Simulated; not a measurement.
The reference is Tl in the hcp (Mg type) structure (space group P6_3/mmc, No. 194; a = 3.476 Å, c = 5.472 Å; relaxed with 0.1 eV smearing). Axes: x lies along a and z along c of the hexagonal cell.

All numbers come from PBEsol, spin-orbit coupling left out.

Strains are applied to the cell and any free atomic positions relax.

One change was made to it. Results:

```csv
quantity,base,after
energy relative to the base (free energy F),0 meV/atom,0.0 meV/atom
shortest interatomic distance,3.393 Å,3.385 Å
```

What was done to the base?
(A) tensor shear ε_xz = +2.00 %
(B) tensor shear ε_xz = +0.29 %
(C) tensor shear ε_xz = +1.71 %
(D) tensor shear ε_xz = +1.14 %

B, tensor shear ε_xz = +0.29 %. For comparison, the shortest interatomic distance in the other runs: tensor shear ε_xz = +1.14 % gives 3.361 Å; tensor shear ε_xz = +2.00 % gives 3.337 Å; tensor shear ε_xz = +1.71 % gives 3.345 Å.

Whether these cells are dynamically stable was not tested.
